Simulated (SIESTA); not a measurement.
# Short convergence ladders for Bi (R-3m, 2 atoms in the cell)

```
Bi
1.0
    4.14499    -2.26363     0.00000
    4.14499     2.26363     0.00000
    2.90880     0.00000     3.72073
Bi
2
Cartesian
  2.66796   0.00000   0.88642
  8.57827   0.00000   2.85008
```

Base method: GGA PBEsol, numerical atomic orbitals DZP, PseudoDojo PBEsol standard norm-conserving potentials (rewritten from UPF to PSML) run with SIESTA 5.4.2.

Base settings: XC.functional = GGA; XC.authors = PBEsol; potentials = PseudoDojo PBEsol standard; PAO.BasisSize = DZP; PAO.EnergyShift = 0.01 Ry; MeshCutoff = 400 Ry; kgrid.MonkhorstPack = 8 8 8; OccupationFunction = MP; OccupationMPOrder = 0; ElectronicTemperature = 1160.45 K.

Core times come from one kind of shared machine, to one figure; runs under 30 s give none.

**Shifted k-point meshes**

Only quantities that move along the ladder and can be compared are tabulated.

| kgrid.MonkhorstPack | free energy less the last step's (meV/atom) | pressure (GPa) | largest difference of a force vector from the last step's (eV/Å) | core time / last (rough) |
|---|---|---|---|---|
| 2 2 2 shifted by 0.5 0.5 0.5 | -289.56 | -0.70 | 0.231 | – |
| 4 4 4 shifted by 0.5 0.5 0.5 | -22.81 | -0.06 | 0.294 | – |
| 6 6 6 shifted by 0.5 0.5 0.5 | -16.95 | -0.09 | 0.077 | – |
| 8 8 8 shifted by 0.5 0.5 0.5 | -9.37 | 0.03 | 0.014 | – |
| 10 10 10 shifted by 0.5 0.5 0.5 | -4.66 | 0.07 | 0.006 | 0.2 |
| 13 13 13 shifted by 0.5 0.5 0.5 | -1.76 | 0.09 | 0.004 | 0.4 |
| 16 16 16 shifted by 0.5 0.5 0.5 | -0.63 | 0.10 | 0.007 | 0.5 |
| 19 19 19 shifted by 0.5 0.5 0.5 | -0.10 | 0.11 | 0.003 | 1 |
| 21 21 21 shifted by 0.5 0.5 0.5 | 0.00 | 0.11 | 0.000 | 1 |

Coarsest kgrid.MonkhorstPack that holds the free energy within 2 meV/atom of the last step, with all finer ones: 13 13 13 shifted by 0.5 0.5 0.5, at about 0.4 of the last step's time; the step before is off by 4.7 meV/atom.

Coarsest kgrid.MonkhorstPack that holds the pressure within 0.1 GPa of the last step, with all finer ones: 8 8 8 shifted by 0.5 0.5 0.5; the step before is off by 0.20 GPa.

Coarsest kgrid.MonkhorstPack that holds the forces within 0.02 eV/Å of the last step, with all finer ones: 8 8 8 shifted by 0.5 0.5 0.5; the step before is off by 0.077 eV/Å.

**The k-point mesh at a smearing width of 0.3 eV**

In this ladder: ElectronicTemperature = 3481.36 K.

Only quantities that move along the ladder and can be compared are tabulated.

| kgrid.MonkhorstPack | free energy less the last step's (meV/atom) | pressure (GPa) | largest difference of a force vector from the last step's (eV/Å) | core time / last (rough) |
|---|---|---|---|---|
| 3 3 3 | -66.30 | -0.13 | 0.210 | – |
| 4 4 4 | -31.39 | -0.09 | 0.252 | – |
| 5 5 5 | -22.61 | -0.12 | 0.154 | – |
| 6 6 6 | -12.46 | 0.04 | 0.121 | – |
| 7 7 7 | -12.90 | -0.02 | 0.027 | – |
| 8 8 8 | -5.58 | 0.05 | 0.042 | – |
| 10 10 10 | -3.25 | 0.07 | 0.002 | 0.2 |
| 14 14 14 | -0.51 | 0.10 | 0.007 | 0.5 |
| 21 21 21 | 0.00 | 0.11 | 0.000 | 1 |

Coarsest kgrid.MonkhorstPack that holds the free energy within 5 meV/atom of the last step, with all finer ones: 10 10 10, at about 0.2 of the last step's time; the step before is off by 5.6 meV/atom.

Coarsest kgrid.MonkhorstPack that holds the pressure within 0.1 GPa of the last step, with all finer ones: 8 8 8; the step before is off by 0.13 GPa.

Coarsest kgrid.MonkhorstPack that holds the forces within 0.02 eV/Å of the last step, with all finer ones: 10 10 10, at about 0.2 of the last step's time; the step before is off by 0.042 eV/Å.

Two neighbours can agree and both be off: 6 6 6 and 7 7 7 differ by 0.44 meV/atom in the free energy, yet lie about 13 meV/atom from the last step.

**The width of Gaussian smearing**

In this ladder: kgrid.MonkhorstPack = 13 13 13.

Narrow widths need finer meshes than wide ones, so the last steps can hold mesh noise.

Only quantities that move along the ladder and can be compared are tabulated; pressure and forces are left out, as mesh noise rules them at narrow widths.

| ElectronicTemperature | free energy less the last step's (meV/atom) |
|---|---|
| 11604.5 K | -93.52 |
| 5802.26 K | -13.77 |
| 3481.36 K | -2.94 |
| 2320.9 K | -0.90 |
| 1160.45 K | -0.14 |
| 580.23 K | 0.00 |

Widest ElectronicTemperature that holds the free energy within 0.5 meV/atom of the last step, with all finer ones: 1160.45 K; the step before is off by 0.90 meV/atom.

On the base run: the starting cell has typed, rounded lattice constants, without a prior relaxation at this level. Its lattice was rescaled by up to half a per cent. One atom was moved a little off its site on purpose. Values carry the incompleteness of an atom-centred basis.

Left out of this page: 2 runs of the series outside the window shown, repeating another row's setting, or not comparable.
